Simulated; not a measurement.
Smallest direct gap on the k points sampled of AlN (Fm-3m, No. 225, 2 atoms in the cell; start mp-1330; another space group than a measured phase of this formula) at several levels of theory

No measured value is used here.

```
level (code)             value (eV)  cell (Å³/atom)
--------------------  -------------  --------------
LDA                   6.10            8.07
PBEsol                   ?            8.27
r²SCAN                   ?            8.27
HSE06                 7.18            8.27
r²SCAN0               8.42            8.27
G0W0@HSE06    8.12 ± 0.004            8.28
G0W0@PBEsol  7.48 ± 0.0010            8.28
```

Question: Some entries are withheld; supply them.

Answer: 
- PBEsol, value (eV): 5.63
- r²SCAN, value (eV): 6.45

At these levels the smallest gap is indirect and lower: LDA 4.71, PBEsol 4.55, r²SCAN 5.46, HSE06 6.02, r²SCAN0 7.34, G0W0@HSE06 7.11, G0W0@PBEsol 6.56 eV. Computed values are for a static lattice.  A ± on a computed value is a rough bar: the spread of its extrapolation, a floor set from checks against published values, or a statistical error. G0W0@HSE06: GW on a hybrid start was not checked against another program. Values are at the PBEsol cell; LDA at the level's own equilibrium cell. Cutoffs and k meshes differ between the levels. The program's density-functional and Hartree–Fock values are scalar-relativistic unless marked +SOC, with PAW data made under PBE.

A start named mp-… is a Materials Project structure, which need not be a measured phase.
